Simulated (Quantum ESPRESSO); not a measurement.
## Several settings converged on a (001) slab of NaBr (cut from a parent of space group no. 225; 4 atoms in the cell)

```
CELL_PARAMETERS angstrom
      4.20032     0.00000     0.00000
     -4.20032     4.20032     0.00000
      0.00000     0.00000    16.96999
ATOMIC_POSITIONS crystal
  Br 0.00000 0.50000 0.58751
  Br 0.00000 0.00000 0.41249
  Na 0.00000 0.00000 0.58751
  Na 0.00000 0.50000 0.41249
```

Base method: PBE, GBRV 1.5 ultrasoft (PBE) pseudopotentials (plane waves; Quantum ESPRESSO).

Base settings: ecutwfc = 40 Ry; ecutrho = 200 Ry; occupations = smearing; smearing = fd; degauss = 0.00147 Ry; potentials = {Br: br_pbe_v1.4.uspp.F.UPF, Na: na_pbe_v1.5.uspp.F.UPF}; K_POINTS = automatic 4 4 1 0 0 0; conv_thr = 1e-09 Ry; mixing_beta = 0.4.

The count of work is k-points × plane waves × bands × iterations; it is no time. Core times come from one kind of shared machine, to one figure; runs under 30 s give none.

**The k-point mesh**

Only quantities that move along the ladder and can be compared are tabulated.

| K_POINTS | free energy less the last step's (meV/atom) | largest difference of a force vector from the last step's (eV/Å) | gap on the mesh (eV) | count of work / last | core time / last (rough) |
|---|---|---|---|---|---|
| automatic 2 2 1 0 0 0 | 66.14 | 0.061 | 4.184 | 0.041 | 0.1 |
| automatic 4 4 1 0 0 0 | 0.77 | 0.001 | 4.242 | 0.091 | 0.2 |
| automatic 5 5 1 0 0 0 | 0.11 | 0.000 | 4.243 | 0.091 | 0.2 |
| automatic 7 7 1 0 0 0 | 0.00 | 0.000 | 4.244 | 0.14 | 0.3 |
| automatic 9 9 1 0 0 0 | 0.00 | 0.000 | 4.244 | 0.21 | 0.3 |
| automatic 13 13 1 0 0 0 | 0.00 | 0.000 | 4.244 | 0.39 | 0.5 |
| automatic 18 18 1 0 0 0 | 0.00 | 0.000 | 4.244 | 0.83 | 1 |
| automatic 21 21 1 0 0 0 | 0.00 | 0.000 | 4.244 | 1.0 | 1 |

Coarsest K_POINTS that holds the forces within 0.01 eV/Å of the last step, with all finer ones: automatic 4 4 1 0 0 0, at 0.091 of the last step's count of work and about 0.2 of the last step's time; the step before is off by 0.061 eV/Å.

Coarsest K_POINTS that holds the free energy within 2 meV/atom of the last step, with all finer ones: automatic 4 4 1 0 0 0, at 0.091 of the last step's count of work and about 0.2 of the last step's time; the step before is off by 66 meV/atom.

**The depth of the slab**

The mesh stays at the base's, so the ladder's end is converged at best in this setting alone.

Only quantities that move along the ladder and can be compared are tabulated.

| atoms | gap on the mesh (eV) | count of work / last | core time / last (rough) |
|---|---|---|---|
| 4 | 4.242 | 0.095 | 0.06 |
| 8 | 4.173 | 0.22 | 0.2 |
| 12 | 4.162 | 0.43 | 0.2 |
| 16 | 4.160 | 0.69 | 0.4 |
| 20 | 4.161 | 1.0 | 1 |

Smallest size that holds the gap on the mesh within 0.02 eV of the last step, with all finer ones: 8, at 0.22 of the last step's count of work and about 0.2 of the last step's time; the step before is off by 0.081 eV.

On the base run: the starting cell has typed, rounded lattice constants, without a prior relaxation at this level. The slab is cut from that crystal, and its faces are unrelaxed. Its lattice was rescaled by up to half a per cent. Spin polarisation is off, which suits this closed-shell ionic insulator with neutral faces; a gap of a slab can lie between surface states.
